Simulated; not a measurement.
(GaAs)6/(InP)6 zinc blende (001) superlattice on InP +3.0%, space group Pmm2.

The geometry comes from a PBE relaxation.

```
CELL_PARAMETERS angstrom
      4.34119     0.00000     0.00000
      0.00000     4.34119     0.00000
      0.00000     0.00000    33.49099
ATOMIC_POSITIONS crystal
  Ga 0.00000 0.00000 0.99814
  As 0.50000 0.00000 0.03826
  Ga 0.50000 0.50000 0.07844
  As 0.00000 0.50000 0.11877
  Ga 0.00000 0.00000 0.15906
  As 0.50000 0.00000 0.19934
  Ga 0.50000 0.50000 0.23965
  As 0.00000 0.50000 0.27993
  Ga 0.00000 0.00000 0.32026
  As 0.50000 0.00000 0.36053
  Ga 0.50000 0.50000 0.40092
  As 0.00000 0.50000 0.44085
  In 0.00000 0.00000 0.48749
  P  0.50000 0.00000 0.53061
  In 0.50000 0.50000 0.57374
  P  0.00000 0.50000 0.61676
  In 0.00000 0.00000 0.65981
  P  0.50000 0.00000 0.70284
  In 0.50000 0.50000 0.74589
  P  0.00000 0.50000 0.78891
  In 0.00000 0.00000 0.83196
  P  0.50000 0.00000 0.87498
  In 0.50000 0.50000 0.91802
  P  0.00000 0.50000 0.96130
```

Level of theory: PBE with spin-orbit coupling (plane waves to 420 eV, PAW). PBE gaps are too small against experiment, and in this stretched cell the bands come out inverted at Γ: a cation-rich level of conduction-band character lies below the gap, and an anion-rich, valence-like one just above it. The labels v and c below therefore only count filled and empty bands, and the inversion may be due to PBE. Its k-point mesh 7×7×1, Fermi–Dirac width 0.01 eV.

Question: List the levels next to the gap at Γ of this cell's own (folded) zone, from the top of the valence band E_v (the highest valence level on the k-point mesh, which lies off Γ, at (0, 1/7, 0) in reciprocal lattice units; the table ends after a fixed count of bands, which can cut a degenerate set).

Answer: 
| band | E − E_v (eV) |
|---|---|
| v8 | -0.401 |
| v7 | -0.401 |
| v6 | -0.231 |
| v5 | -0.231 |
| v4 | -0.131 |
| v3 | -0.131 |
| v2 | -0.057 |
| v1 | -0.057 |
| c1 | 0.187 |
| c2 | 0.187 |
| c3 | 0.961 |
| c4 | 0.961 |
| c5 | 0.969 |
| c6 | 0.969 |
| c7 | 1.101 |
| c8 | 1.101 |
